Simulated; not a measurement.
SiC (F-43m), the program with PBEsol with spin-orbit coupling, rigid bands. Band gap 1.24 eV, N_c = 1.43e19 cm⁻³ and N_v = 1.38e20 cm⁻³ at 300 K, conductivity masses of 0.295 mₑ (electrons) and 0.697 mₑ (holes). Take k_BT = 0.02585 eV.

Task: A film of it is 8 nm thick. Estimate the confinement energies in an infinite well.

Result: ħ²π²/(2m t²) = 0.376 eV·nm²/(m/mₑ × t²) gives 19.9 meV for electrons and 8.43 meV for holes, so the gap would widen to about 1.27 eV. Finite barriers and nonparabolic bands lower this, and with several valleys or bands the heaviest mass along the normal sets the lowest level, not this average.

Task: What built-in voltage has an abrupt junction with N_A = 1e16 and N_D = 1e18 cm⁻³, all dopants ionised?

Result: V_bi = E_g/e − (k_BT/e) ln(N_c N_v/(N_A N_D)) = 1.24 − 0.02585 × 12.19 = 0.92 V, for the computed gap.

Task: Find the intrinsic carrier density and the intrinsic Fermi level.

Result: n_i = √(N_c N_v) exp(−E_g/2k_BT) = 4.44e19 × exp(−23.98) = 1.7e9 cm⁻³. The level lies (k_BT/2) ln(N_v/N_c) = 29 meV from mid-gap (positive towards the conduction band). Each 0.1 eV added to the gap lowers n_i by a factor of 6.9.

Rigid bands with the computed gap; masses take one relaxation time for all states.
